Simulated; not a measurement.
## Response to strain in GaSb

Start from GaSb in the zinc blende structure (space group F-43m, No. 216; a = 6.213 Å). Axes: x, y, z lie along the cube axes.

Strains are applied to the cell and any free atomic positions relax; under biaxial strain the out-of-plane vector relaxes too.

Method: PBE, PAW, 420 eV (without spin-orbit coupling).

Candidates:
(a) biaxial strain −0.83 %, plane normal [111], relaxed out of plane
(b) biaxial strain −1.67 %, plane normal [111], relaxed out of plane
(c) biaxial strain −1.25 %, plane normal [111], relaxed out of plane

Notes on the quantities. energy relative to the base: free energy F.

Order them by energy relative to the base, highest first.

(b) biaxial strain −1.67 %, plane normal [111], relaxed out of plane (+5.8 meV/atom), (c) biaxial strain −1.25 %, plane normal [111], relaxed out of plane (+3.2 meV/atom), (a) biaxial strain −0.83 %, plane normal [111], relaxed out of plane (+1.4 meV/atom)

Whether these cells are dynamically stable was not tested. The final runs are not spin-polarised.
